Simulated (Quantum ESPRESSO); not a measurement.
Worked example: self-consistent single point of NaBr (Fm-3m, 2 atoms in the cell) in Quantum ESPRESSO.

Method: PBE, PseudoDojo standard norm-conserving (PBE) pseudopotentials (plane waves; Quantum ESPRESSO).

```yaml
crystal:
  lattice:
    - [-2.94733, 0.00000, 2.94733]
    - [0.00000, 2.94733, 2.94733]
    - [-2.94733, 2.94733, 0.00000]
  atoms:
    - { symbol: Na, position: [0.00000, 0.00000, 0.00000] }
    - { symbol: Br, position: [0.50000, 0.50000, 0.50000] }
```

Reference input (self-consistent single point, DFT, PBE, plane waves, PseudoDojo standard norm-conserving (PBE) pseudopotentials): ecutwfc = 90 Ry; occupations = fixed; potentials = {Na: Na.upf, Br: Br.upf}; K_POINTS = automatic 5 5 5 0 0 0; nbnd = 14; conv_thr = 1e-08 Ry; mixing_beta = 0.3. This run's input differs from it in these lines:

```diff
@@ -13,2 +13,3 @@
    ecutwfc = 90
+   ecutrho = 180
    occupations = 'fixed'
```

Output (repeated stretches shortened):

```
     Self-consistent Calculation

     iteration #  1     ecut=    90.00 Ry     beta= 0.30

     Threshold (ethr) on eigenvalues was too large:
     Diagonalizing with lowered threshold

     total energy              =    -123.12580697 Ry
     estimated scf accuracy    <       0.03074759 Ry

     iteration #  2     ecut=    90.00 Ry     beta= 0.30

     total energy              =    -123.12538152 Ry
     estimated scf accuracy    <       0.00737944 Ry

     iteration #  3     ecut=    90.00 Ry     beta= 0.30

     total energy              =    -123.12663335 Ry
     estimated scf accuracy    <       0.00068114 Ry

   [... 2 blocks of this kind left out ...]

     iteration #  6     ecut=    90.00 Ry     beta= 0.30

     total energy              =    -123.12670076 Ry
     estimated scf accuracy    <       0.00000003 Ry

     iteration #  7     ecut=    90.00 Ry     beta= 0.30
     End of self-consistent calculation

     highest occupied, lowest unoccupied level (ev):     1.7205    6.0041

!    total energy              =    -123.12670075 Ry
     estimated scf accuracy    <          4.7E-09 Ry

     convergence has been achieved in   7 iterations

     Forces acting on atoms (cartesian axes, Ry/au):

     atom    1 type  1   force =     0.00000000    0.00000000    0.00000000
     atom    2 type  2   force =     0.00000000    0.00000000    0.00000000

     Total force =     0.000000     Total SCF correction =     0.000000

          total   stress  (Ry/bohr**3)                   (kbar)     P=       19.76
   0.00013430  -0.00000000  -0.00000000           19.76       -0.00       -0.00
  -0.00000000   0.00013430   0.00000000           -0.00       19.76        0.00
  -0.00000000   0.00000000   0.00013430           -0.00        0.00       19.76

   JOB DONE.
```

The run converged in 7 iterations. Against the reference run the free energy drops by 4.0 meV/atom, the pressure goes from 1.64 to 1.98 GPa and the gap on the mesh hardly changes (4.275 to 4.284 eV). The reference leaves ecutrho at its default of four times ecutwfc (360 Ry). At 180 Ry the charge density is cut short, so these shifts are numerical errors of the low density cutoff, and the lower energy is no better one.

The starting cell comes from a database of computed structures (which also holds hypothetical and non-ambient phases and stackings), without a prior relaxation at this level. Its lattice was rescaled by a random factor within 2.5 % of one.
